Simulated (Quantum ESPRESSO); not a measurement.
Output of a Quantum ESPRESSO run (abridged):

```
     Message from routine setup:
     using ibrav=0 with symmetry is DISCOURAGED, use correct ibrav instead
     G-vector sticks info
     --------------------
     sticks:   dense  smooth     PW     G-vecs:    dense   smooth      PW
     Sum         665     517    149                79877    56837    9035

     bravais-lattice index     =            0
     lattice parameter (alat)  =       6.4466  a.u.
     unit-cell volume          =    1667.7998 (a.u.)^3
     number of atoms/cell      =            8
     number of atomic types    =            2
     number of electrons       =        64.00
     number of Kohn-Sham states=           38
     kinetic-energy cutoff     =      40.0000  Ry
     charge density cutoff     =     200.0000  Ry
     scf convergence threshold =      1.0E-11
     mixing beta               =       0.4000
     number of iterations used =            8  local-TF  mixing
     Exchange-correlation= SLA  PW   PBE  PBE
                           (   1   4   3   4   0   0   0)

     crystal axes: (cart. coord. in units of alat)
               a(1) = (   1.000000   0.000000   0.000000 )
               a(2) = (  -1.000000   1.000000   0.000000 )
               a(3) = (   0.000000   0.000000   6.225215 )

     reciprocal axes: (cart. coord. in units 2 pi/alat)
               b(1) = (  1.000000  1.000000 -0.000000 )
               b(2) = (  0.000000  1.000000  0.000000 )
               b(3) = (  0.000000 -0.000000  0.160637 )

     ./ca_pbe_v1.uspp.F.UPF
     Pseudo is Ultrasoft + core correction, Zval = 10.0
     Using radial grid of  845 points,  6 beta functions with:
     Q(r) pseudized with  8 coefficients,  rinner =    1.500   1.500   1.500
                                                       1.500   1.500

     ./o_pbe_v1.2.uspp.F.UPF
     Pseudo is Ultrasoft + core correction, Zval =  6.0
     Using radial grid of  737 points,  5 beta functions with:
   [... lines left out ...]
         4        Ca     tau(   4) = (  0.0000000  0.5000000  0.5567930  )
         5        O      tau(   5) = (  0.0000000  0.0000000  0.3296190  )
         6        O      tau(   6) = (  0.0000000  0.5000000  0.4432070  )
         7        O      tau(   7) = (  0.0000000  0.0000000  0.5567930  )
         8        O      tau(   8) = (  0.0000000  0.5000000  0.6703810  )

     number of k points=     6  Fermi-Dirac smearing, width (Ry)=  0.0015
                       cart. coord. in units 2pi/alat
        k(    1) = (   0.0000000   0.0000000   0.0000000), wk =   0.0800000
        k(    2) = (   0.0000000   0.2000000   0.0000000), wk =   0.3200000
        k(    3) = (   0.0000000   0.4000000   0.0000000), wk =   0.3200000
        k(    4) = (   0.2000000   0.2000000   0.0000000), wk =   0.3200000
        k(    5) = (   0.2000000   0.4000000   0.0000000), wk =   0.6400000
        k(    6) = (   0.4000000   0.4000000   0.0000000), wk =   0.3200000

     Dense  grid:    79877 G-vectors     FFT dimensions: (  30,  48, 192)

     Smooth grid:    56837 G-vectors     FFT dimensions: (  25,  40, 162)

     Initial potential from superposition of free atoms

     starting charge      63.9782, renormalised to      64.0000

     negative rho (up, down):  1.045E-04 0.000E+00
     Self-consistent Calculation

     iteration #  1     ecut=    40.00 Ry     beta= 0.40
     Davidson diagonalization with overlap

---- Real-time Memory Report at c_bands before calling an iterative solver
           306 MiB given to the printing process from OS
            99 MiB allocation reported by mallinfo(arena+hblkhd)
------------------
     ethr =  1.00E-02,  avg # of iterations =  2.0

     negative rho (up, down):  1.513E-08 0.000E+00

     total energy              =    -430.02745180 Ry
     estimated scf accuracy    <       2.50524480 Ry

     iteration #  2     ecut=    40.00 Ry     beta= 0.40
     Davidson diagonalization with overlap

---- Real-time Memory Report at c_bands before calling an iterative solver
           369 MiB given to the printing process from OS
           133 MiB allocation reported by mallinfo(arena+hblkhd)
------------------
     ethr =  3.91E-03,  avg # of iterations =  2.0

     total energy              =    -429.95754748 Ry
     estimated scf accuracy    <       0.76415265 Ry

   [... lines left out ...]
     estimated scf accuracy    <       0.23059953 Ry

   [... 20 blocks of this kind left out ...]

     iteration # 24     ecut=    40.00 Ry     beta= 0.40
     Davidson diagonalization with overlap

---- Real-time Memory Report at c_bands before calling an iterative solver
           386 MiB given to the printing process from OS
           147 MiB allocation reported by mallinfo(arena+hblkhd)
------------------
     ethr =  3.71E-13,  avg # of iterations =  2.3

     negative rho (up, down):  2.130E-04 0.000E+00

     total energy              =    -429.98567954 Ry
     estimated scf accuracy    <          8.6E-11 Ry

     iteration # 25     ecut=    40.00 Ry     beta= 0.40
     Davidson diagonalization with overlap

---- Real-time Memory Report at c_bands before calling an iterative solver
           386 MiB given to the printing process from OS
           147 MiB allocation reported by mallinfo(arena+hblkhd)
------------------
     ethr =  1.34E-13,  avg # of iterations =  2.0

     negative rho (up, down):  2.131E-04 0.000E+00
     End of self-consistent calculation

          k = 0.0000 0.0000 0.0000 (  7185 PWs)   bands (ev):

   -36.8955 -36.8952 -36.4790 -36.4158 -18.1820 -18.1598 -17.7811 -17.7555
   -17.7555 -17.7531 -17.7531 -17.4709 -17.4419 -17.4419 -17.3348 -17.3348
   -14.1446 -13.9851 -13.6730 -13.6328  -0.3869  -0.2142   0.3759   0.7763
     0.7763   0.8057   0.9216   0.9216   1.2654   1.2654   1.3087   1.3087
     4.2011   4.4126   5.0018   5.4309   5.5122   6.2645

     occupation numbers
     1.0000   1.0000   1.0000   1.0000   1.0000   1.0000   1.0000   1.0000
     1.0000   1.0000   1.0000   1.0000   1.0000   1.0000   1.0000   1.0000
     1.0000   1.0000   1.0000   1.0000   1.0000   1.0000   1.0000   1.0000
     1.0000   1.0000   1.0000   1.0000   1.0000   1.0000   1.0000   1.0000
     0.0000   0.0000   0.0000   0.0000   0.0000   0.0000

          k = 0.0000 0.2000 0.0000 (  7143 PWs)   bands (ev):

   -36.8839 -36.8837 -36.4623 -36.4110 -18.2152 -18.1616 -18.0507 -17.9927
   -17.7613 -17.7341 -17.7328 -17.6819 -17.4582 -17.4153 -17.3842 -17.3276
   -13.8552 -13.7456 -13.4380 -13.4092  -0.4974  -0.4166   0.0934   0.1883
     0.4665   0.4801   0.5252   0.5620   0.5834   0.8476   0.9127   0.9397
     4.7199   4.8741   5.9717   5.9824   6.3890   6.9702

     occupation numbers
     1.0000   1.0000   1.0000   1.0000   1.0000   1.0000   1.0000   1.0000
     1.0000   1.0000   1.0000   1.0000   1.0000   1.0000   1.0000   1.0000
     1.0000   1.0000   1.0000   1.0000   1.0000   1.0000   1.0000   1.0000
     1.0000   1.0000   1.0000   1.0000   1.0000   1.0000   1.0000   1.0000
     0.0000   0.0000   0.0000   0.0000   0.0000   0.0000

   [... 4 blocks of this kind left out ...]

     the Fermi energy is     2.4427 ev

!    total energy              =    -429.98567954 Ry
     estimated scf accuracy    <          7.2E-12 Ry
     smearing contrib. (-TS)   =       0.00000000 Ry
     internal energy E=F+TS    =    -429.98567954 Ry

     The total energy is F=E-TS. E is the sum of the following terms:
     one-electron contribution =   -2669.49179611 Ry
     hartree contribution      =    1350.64813156 Ry
     xc contribution           =     -77.38286947 Ry
     ewald contribution        =     966.24085449 Ry

     convergence has been achieved in  25 iterations

     negative rho (up, down):  2.131E-04 0.000E+00

     Forces acting on atoms (cartesian axes, Ry/au):

     atom    1 type  1   force =     0.00000000   -0.00000000   -0.00445126
     atom    2 type  1   force =     0.00000000    0.00000000    0.00109651
     atom    3 type  1   force =     0.00000000    0.00000000   -0.00109651
     atom    4 type  1   force =     0.00000000   -0.00000000    0.00445126
     atom    5 type  2   force =     0.00000000    0.00000000    0.00749562
     atom    6 type  2   force =     0.00000000    0.00000000   -0.00622413
     atom    7 type  2   force =     0.00000000    0.00000000    0.00622413
     atom    8 type  2   force =     0.00000000    0.00000000   -0.00749562

     Total force =     0.015228     Total SCF correction =     0.000004

     negative rho (up, down):  2.131E-04 0.000E+00
          total   stress  (Ry/bohr**3)                   (kbar)     P=      -14.40
  -0.00012588   0.00000000   0.00000000          -18.52        0.00        0.00
   0.00000000  -0.00012588   0.00000000            0.00      -18.52        0.00
   0.00000000   0.00000000  -0.00004197            0.00        0.00       -6.17

   JOB DONE.
```

Q: Reconstruct the input of this run.

A: Other spellings and defaults could give the same log, and not every line can be read from it. The input that was run (DFT, PBE, plane waves, GBRV 1.5 ultrasoft (PBE) pseudopotentials):

```fortran
&control
    calculation = 'scf'
    prefix = 'scf'
    outdir = './tmp'
    pseudo_dir = './'
    verbosity = 'high'
    tprnfor = .true.
    tstress = .true.
/
&system
    ibrav = 0
    nat = 8
    ntyp = 2
    ecutwfc = 40
    ecutrho = 200
    occupations = 'smearing'
    smearing = 'fermi-dirac'
    degauss = 0.00147
/
&electrons
    conv_thr = 1.0e-11
    mixing_beta = 0.4
    mixing_mode = 'local-TF'
/
ATOMIC_SPECIES
Ca    40.0780  ca_pbe_v1.uspp.F.UPF
O     15.9990  o_pbe_v1.2.uspp.F.UPF
CELL_PARAMETERS angstrom
   3.4113870000     0.0000000000     0.0000000000
  -3.4113870000     3.4113870000     0.0000000000
   0.0000000000     0.0000000000    21.2366170000
ATOMIC_POSITIONS angstrom
Ca    0.0000000000    0.0000000000    9.4122173107
Ca   -1.7056935000    1.7056935000    6.9999924589
Ca    0.0000000000    0.0000000000   14.2366245411
Ca   -1.7056935000    1.7056935000   11.8243996893
O     0.0000000000    0.0000000000    6.9999924589
O    -1.7056935000    1.7056935000    9.4122173107
O     0.0000000000    0.0000000000   11.8243996893
O    -1.7056935000    1.7056935000   14.2366245411
K_POINTS automatic
5 5 1  0 0 0
```

The starting cell has typed, rounded lattice constants, without a prior relaxation at this level. The slab is cut from that crystal, and its faces are unrelaxed. Its lattice was rescaled by up to half a per cent. Spin polarisation is off, though cut faces can carry moments; a gap of a slab can lie between surface states.
